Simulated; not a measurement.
## A computed series for Mg2Ge: response to strain

Base system: Mg₂Ge in the anti-fluorite structure (space group Fm-3m, No. 225).

```yaml
crystal:
  lattice:
    - [0.00000, 3.14325, 3.14325]
    - [3.14325, 0.00000, 3.14325]
    - [3.14325, 3.14325, 0.00000]
  atoms:
    - { symbol: Mg, position: [0.25000, 0.25000, 0.25000] }
    - { symbol: Mg, position: [0.75000, 0.75000, 0.75000] }
    - { symbol: Ge, position: [0.00000, 0.00000, 0.00000] }
```

Cartesian axes are those of the cell as printed.

Strains are applied to the cell and any free atomic positions relax.

Method: LDA, PAW, 420 eV (no spin-orbit coupling).

Notes on the quantities. pressure: mean of the normal stresses, compression positive; energy relative to the base: free energy F.

```csv
variant,pressure,energy relative to the base,band gap,shortest interatomic distance
base,0.0 GPa,0 meV/atom,0.10 eV,2.722 Å
uniaxial strain ε_zz = −2.50 %,1.5 GPa,+5.0 meV/atom,zero,2.700 Å
uniaxial strain ε_zz = −1.50 %,0.9 GPa,+1.8 meV/atom,zero,2.709 Å
uniaxial strain ε_zz = −1.00 %,0.6 GPa,+0.8 meV/atom,zero,2.713 Å
uniaxial strain ε_zz = −0.50 %,2.8 kbar,+0.2 meV/atom,0.07 eV,2.718 Å
uniaxial strain ε_zz = +0.50 %,-2.8 kbar,+0.2 meV/atom,0.09 eV,2.727 Å
uniaxial strain ε_zz = +1.00 %,-5.5 kbar,+0.8 meV/atom,0.08 eV,2.731 Å
uniaxial strain ε_zz = +1.50 %,-8.1 kbar,+1.7 meV/atom,0.07 eV,2.736 Å
uniaxial strain ε_zz = +2.00 %,-10.6 kbar,+3.0 meV/atom,0.06 eV,2.740 Å
uniaxial strain ε_zz = +3.00 %,-1.5 GPa,+6.6 meV/atom,zero,2.750 Å
```

Stability against distortions was not tested. All final runs are without spin polarisation. Gaps under 0.05 eV, about the width of the smearing, are given as zero. A zero or small gap of Mg2Ge can be the functional's error rather than a property of the material.
